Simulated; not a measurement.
Here is the system:

Host crystal: corundum, with a band gap (PBE, scalar-relativistic without spin-orbit coupling).

End structure of Ti on the 1x1 (0001) surface of corundum (cut with top plane Al), one in a 1x1 cell, started at the site 'top O':

```yaml
crystal:
  lattice:
    - [4.80875, 0.00000, 0.00000]
    - [-2.40438, 4.16450, 0.00000]
    - [0.00000, 0.00000, 27.50000]
  atoms:
    - { symbol: Al, position: [0.66667, 0.33333, 0.37743] }
    - { symbol: O, position: [0.65631, 0.68187, 0.38078] }
    - { symbol: O, position: [0.31813, 0.97443, 0.38078] }
    - { symbol: O, position: [0.02557, 0.34369, 0.38078] }
    - { symbol: Al, position: [0.00000, 0.00000, 0.41229] }
    - { symbol: Al, position: [0.33333, 0.66667, 0.42276] }
    - { symbol: O, position: [0.31288, 0.31024, 0.45957] }
    - { symbol: O, position: [0.99736, 0.68712, 0.45957] }
    - { symbol: O, position: [0.68976, 0.00264, 0.45957] }
    - { symbol: Al, position: [0.66670, 0.33336, 0.49207] }
    - { symbol: Al, position: [0.00005, 0.00007, 0.50839] }
    - { symbol: O, position: [0.97355, 0.33226, 0.53991] }
    - { symbol: O, position: [0.66789, 0.64138, 0.53990] }
    - { symbol: O, position: [0.35879, 0.02661, 0.53990] }
    - { symbol: Al, position: [0.33343, 0.66677, 0.57156] }
    - { symbol: Al, position: [0.66679, 0.33348, 0.58820] }
    - { symbol: O, position: [0.63980, 0.97784, 0.61929] }
    - { symbol: O, position: [0.33815, 0.36046, 0.61930] }
    - { symbol: O, position: [0.02243, 0.66213, 0.61929] }
    - { symbol: Al, position: [0.00013, 0.00015, 0.64808] }
    - { symbol: Ti, position: [0.33345, 0.66682, 0.67616] }
```

Set-up: 21 atoms, 6.7 Å thick at the start under the adsorbate (thin: gaps and levels are the slab's own); mesh 6x6x1; 0.01 eV smearing; dipole correction on; 9 atoms held, the rest relaxed; no symmetry held; spin-polarised, ending with about 2.0 μB a cell; orders that need a larger cell were not tried, no spin-orbit, no U, no dispersion correction. At the end it is bonded to 4 Al + 3 O. In PBE it is, or lies within 0.03 eV of, the lowest of the starts that converged.

A negative adsorption energy means that the adsorbate is more stable on the surface than in its reference.

Problem. Estimate the adsorption energy against an atom of hcp Ti that the program with PBE returns for this input.

Solution. 1.55 eV

Problem. Predict the gap of the slab on its k-mesh from PBE.

Solution. 0.11 eV

Problem. What is the computed highest filled level below the top vacuum level (PBE)?

Solution. 3.20 eV

Problem. Estimate the change of the step from the bottom to the top vacuum level, against the clean slab that PBE returns for this input.

Solution. -0.079 eV
